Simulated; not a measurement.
This input is the reference run, Cu3N (space group Pm-3m, No. 221), computed with DFT with PBE, PAW potentials and a 420 eV plane-wave cutoff, no SOC:

Input:
```yaml
crystal:
  lattice:
    - [3.8268629878, 0, 0]
    - [0, 3.8268629878, 0]
    - [0, 0, 3.8268629878]
  atoms:
    - { symbol: Cu, position: [0.5, 0, 0] }
    - { symbol: Cu, position: [0, 0.5, 0] }
    - { symbol: Cu, position: [0, 0, 0.5] }
    - { symbol: N, position: [0, 0, 0] }
basis: { ecutwfc: 420, ecutrho_ratio: 4, xc_grid: 2, fft_grid_basis: typed }
kpoints: { mp_grid: { grid: [9, 9, 9] } }
hamiltonian:
  xc: pbe
  dispersion: none
  pseudopotentials: { kind: paw }
scf: { occupations: { method: fermi_dirac, width: 0.05 }, convergence: { dr2_threshold: 0.0000000004 } }
output: { forces: true, stress: true }
checkpoint: { write: state.ck, write_every: 1000 }
```

### Question
Write the input for this change: a pure shear with ε_xy = ε_yx = 0.0033, atoms relaxed at fixed cell.

### Answer
Input:
```yaml
crystal:
  lattice:
    - [3.8268629878, 0.0126286479, 0]
    - [0.0126286479, 3.8268629878, 0]
    - [0, 0, 3.8268629878]
  atoms:
    - { symbol: Cu, position: [0.5, 0, 0] }
    - { symbol: Cu, position: [0, 0.5, 0] }
    - { symbol: Cu, position: [0, 0, 0.5] }
    - { symbol: N, position: [0, 0, 0] }
basis: { ecutwfc: 420, ecutrho_ratio: 4, xc_grid: 2, fft_grid_basis: typed }
kpoints: { mp_grid: { grid: [9, 9, 9] } }
hamiltonian:
  xc: pbe
  dispersion: none
  pseudopotentials: { kind: paw }
scf: { occupations: { method: fermi_dirac, width: 0.05 }, convergence: { dr2_threshold: 0.0000000004 } }
relax: { f_tol: 0.005, max_steps: 50 }
output: { forces: true, stress: true }
checkpoint: { write: state.ck, write_every: 1000 }
```
This is the input that was run.

The cells carry an imposed strain or load. Stability against distortions was not tested. All final runs are without spin polarisation.
